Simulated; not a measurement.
AlP under load (space group Imm2), PBEsol with spin-orbit coupling, rigid bands. Condition of this run: uniaxial stress along [110] of -2 GPa (compression positive) (the target of the relaxation). Band gap 1.33 eV, N_c = 6.35e18 cm⁻³ and N_v = 2.69e19 cm⁻³ at 300 K, conductivity masses along y (a = (0.02, 2.76, 2.71) Å; b = (2.76, 0.02, 2.71) Å; c = (2.78, 2.78, 0.00) Å) of 0.270 mₑ (electrons) and 0.656 mₑ (holes). Take k_BT = 0.02585 eV.

Task: A film of it is 5 nm thick, with its normal along the direction named. Estimate the confinement energies in an infinite well.

Result: ħ²π²/(2m t²) = 0.376 eV·nm²/(m/mₑ × t²) gives 55.7 meV for electrons and 22.9 meV for holes, so the gap would widen to about 1.41 eV. Finite barriers and nonparabolic bands lower this, and with several valleys or bands the heaviest mass along the normal sets the lowest level, not this average.

Task: What thermal injection velocity √(2k_BT/πm) limits a ballistic channel along the direction named?

Result: 1.04e7 cm/s for electrons and 6.64e6 cm/s for holes, a ratio of √(m_h/m_e) = 1.56, for dilute carriers.

Task: Find the intrinsic carrier density and the intrinsic Fermi level.

Result: n_i = √(N_c N_v) exp(−E_g/2k_BT) = 1.31e19 × exp(−25.72) = 8.8e7 cm⁻³. The level lies (k_BT/2) ln(N_v/N_c) = 19 meV from mid-gap (positive towards the conduction band). Each 0.1 eV added to the gap lowers n_i by a factor of 6.9.

Rigid bands with the computed gap; masses take one relaxation time for all states.
